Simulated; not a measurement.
**Response to strain in CuI**

The parent structure is CuI in the zinc blende structure (space group F-43m, No. 216; a = 5.939 Å). Axes: x, y, z lie along the cube axes.

Strains are applied to the cell and any free atomic positions relax.

Level of theory: PBEsol, PAW, 420 eV (without spin-orbit coupling).

Candidates:
(a) uniaxial strain ε_zz = +1.50 %
(b) uniaxial strain ε_zz = +0.50 %
(c) uniaxial strain ε_zz = +2.00 %

Notes on the quantities. energy relative to the base: free energy F.

Q: Order them by energy relative to the base, lowest first.

A: (b) uniaxial strain ε_zz = +0.50 % (+0.1 meV/atom), (a) uniaxial strain ε_zz = +1.50 % (+1.1 meV/atom), (c) uniaxial strain ε_zz = +2.00 % (+2.0 meV/atom)

Stability against distortions was not tested. All final runs are without spin polarisation.
